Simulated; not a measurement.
# (Cu,Ag)GaSe2: AgCu$_{3}$Ga$_{4}$Se$_{8}$

A 16-atom cell of (Cu,Ag)GaSe2 started in the chalcopyrite structure, site fractions Cu 0.750, Ag 0.250, short-range order -0.33 in the first shell of the mixed sites (0 is random, a negative value favours unlike neighbours), space group P-4 at the end, an ordered arrangement that its symmetry holds.

The mixing enthalpy is taken against the end members in the chalcopyrite type, relaxed in the same cell and mesh.

These are PBE (plane waves to 420 eV, PAW) values and carry that method's errors. Spin–orbit coupling is left out; PBE gaps are too small against experiment. Its k-point mesh 4×4×2, Fermi–Dirac width 0.01 eV.

The volume per atom comes out as 23.40 Å³ and the Ga–Se bonds is 2.472 Å on average, from 2.468 to 2.480 (16). The Cu–Se bonds comes out as 2.443 Å on average, from 2.439 to 2.451 (12) and the Ag–Se bonds comes out as 2.610 Å on average, from 2.610 to 2.610 (4). The mixing enthalpy per site of the mixed sublattice is 32 meV and the departure of the mean lattice parameter from Vegard's line is under 0.15 %, inside the noise of the relaxations. The PBE gap over the mesh and listed points off it comes out as closed or nearly so.

```
AgCu3Ga4Se8
1.0
    5.74988     0.00000     0.00000
    0.00000     5.74988     0.00000
    0.00000     0.00000    11.32502
Ag Cu Ga Se
1 3 4 8
Cartesian
  0.00000   0.00000   0.00000
  2.87494   2.87494   5.66251
  0.00000   2.87494   2.90748
  2.87494   0.00000   8.41754
  0.00000   0.00000   5.66251
  2.87494   2.87494   0.00000
  2.87494   0.00000   2.87729
  0.00000   2.87494   8.44774
  1.45471   1.43496   7.04787
  4.26977   4.22935   1.52049
  4.22935   1.48011   9.80454
  1.43496   4.29517   4.27715
  1.48011   1.52053   1.52049
  4.29517   4.31492   7.04787
  4.31492   1.45471   4.27715
  1.52053   4.26977   9.80454
```
